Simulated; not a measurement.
**hcp Ti (0 0 1) on hexagonal (lonsdaleite) Ge (1 0 0) (film strained to the substrate, started from cuts of the bulks and a machine-learned relaxation; slabs Ge32 and Ti28)**

A periodic stack without vacuum, hcp Ti (0 0 1) on hexagonal (lonsdaleite) Ge (1 0 0) (film strained to the substrate, started from cuts of the bulks and a machine-learned relaxation; slabs Ge32 and Ti28): substrate slab Ge32, film Ti28, surface cells [[1, 1], [-2, 0]] and [[1, 3], [-3, -2]], film strained by -0.7 and +4.4 %, outermost planes Ge/Ge and Ti/Ti as cut, which need not be the usual terminations.

The start was prepared with a machine-learned potential, and the result is one local minimum, with the in-plane cell held and forces under 0.04 eV/Å; the film can end far from its bulk form.

All values below come from PBE (plane waves to 420 eV, PAW). Spin–orbit coupling is left out; the runs are not spin-polarised; PBE gaps are too small against experiment. Its k-point mesh 4×4×1, Fermi–Dirac width 0.05 eV.

The interface area is 54.4 Å². The period comes out as 21.49 Å and the heights between the nearest atoms of the two slabs at the two interfaces is -2.41 and -0.17 Å. Negative heights mean that the slabs overlap along the normal: Ge and Ti atoms interpenetrate, most strongly at the first interface, which is no longer a sharp boundary between two crystals. The Ge–Ti contacts across the interfaces within 1.22 times the sum of covalent radii is 68, mean 2.79 Å.

```
Ti7Ge8
1.0
    7.82519    -0.00646     0.06203
   -4.21369     6.94778     0.34496
    0.95465     1.15694    21.59277
Ge Ti
32 28
Cartesian
  1.43550  -0.09196   2.30410
 -2.95453   3.21080   2.00604
  6.99362   1.42039   2.00113
  4.99214   5.49656   0.43231
  3.28516   1.36123   1.29521
  2.52312   5.80576   0.32809
  1.41460   3.43192   1.67074
  0.15578   5.79150   1.56385
 -1.84942   2.62062   5.51476
 -3.91599   6.10259   5.50450
  4.13725   3.84858   4.44014
  6.32302   0.55542   4.22409
  1.92302   2.76789   4.18844
 -0.00297   6.18582   4.18666
  0.21348   4.02897   5.47362
  2.42594   0.46805   5.16928
 -3.16130   4.13775   8.93737
 -0.65971   0.67395   9.16534
  3.07061   5.67710   7.89695
  5.33833   1.95632   7.88330
  0.93206   4.36869   7.85290
  3.13678   0.64786   7.62268
 -0.90114   5.35586   9.33699
  1.46831   2.12063   8.83482
 -2.40491   7.38781  12.88014
 -1.50613   4.09151  14.45704
  6.49529   2.52362  12.23246
  4.59066   5.31833  11.56016
  0.35530   7.41641  10.71051
  3.20835   2.67998  10.64696
  4.65094   0.60063  12.94617
  1.78020   4.31749  12.19101
  2.68524   6.88726  12.22832
  3.12780   0.74911  14.91519
  4.05474   5.85854  14.91498
 -0.69359   5.24580  12.19422
  6.23135   1.03870  14.99572
  0.74042   2.35942  13.91617
  3.87814   3.23375  13.44743
  0.99173   5.26923  14.56405
  4.48752   7.86427  16.87019
  4.79315   3.05121  16.37912
 -1.64520   5.54980  16.87020
 -0.59880   7.87192  17.99810
  7.70152   3.35160  16.62242
  2.42350   3.42303  15.89738
  2.19660   8.10354  18.67031
  2.84717   3.16063  18.73503
  6.88998   5.74348  19.61720
  1.16192   5.87545  17.25566
  5.52307   3.52013  18.96792
  0.45446   3.51896  19.28486
  3.73886   5.58113  18.12050
  1.79114   5.85240  20.16872
  4.82897   7.67156  19.71683
  4.30110   4.50857  21.16415
 -0.02815   4.78299  21.94761
 -0.06469   8.17430  20.84840
  6.58131   2.28527  21.23076
  1.79238   2.54925  21.53150
```
